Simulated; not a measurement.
## BaTiO3: response to strain

Consider BaTiO₃ (space group P4mm, No. 99; a = 3.985 Å, c = 4.204 Å). Axes: x, y, z lie along a, b, c of the conventional cell.

Strains are applied to the cell and any free atomic positions relax.

Levels (PAW, earlier PAW set): PBE (420 eV, no spin-orbit coupling); PBEsol (420 eV, no SOC).

The base cell above is that of PBE; each level relaxes its own structures.

```csv
case,"band gap, PBE","band gap, PBEsol"
isotropic strain −2.34 %,1.94 eV,(withheld)
uniaxial strain ε_yy = −2.96 %,1.90 eV,1.90 eV
"strain tensor (xx, yy, zz, yz, xz, xy) = (+0.23, −0.63, +1.02, +1.33, +0.32, −1.00) %",2.12 eV,(withheld)
```

Problem. Complete the table.

Solution. 
- isotropic strain −2.34 %, band gap, PBEsol: 1.94 eV
- strain tensor (xx, yy, zz, yz, xz, xy) = (+0.23, −0.63, +1.02, +1.33, +0.32, −1.00) %, band gap, PBEsol: 2.01 eV

The two levels differ by at most about 0.11 eV. They put the cases in the same order.

The isotropic and uniaxial cases keep their symmetry (P4mm and Pmm2), so Ti can move off centre only along z. The general strain leaves no symmetry (P1), and Ti can also shift sideways. The tetragonal phase is not the ground state of BaTiO₃, which is rhombohedral at low temperature. No phonon test of stability was made. The final runs are not spin-polarised.
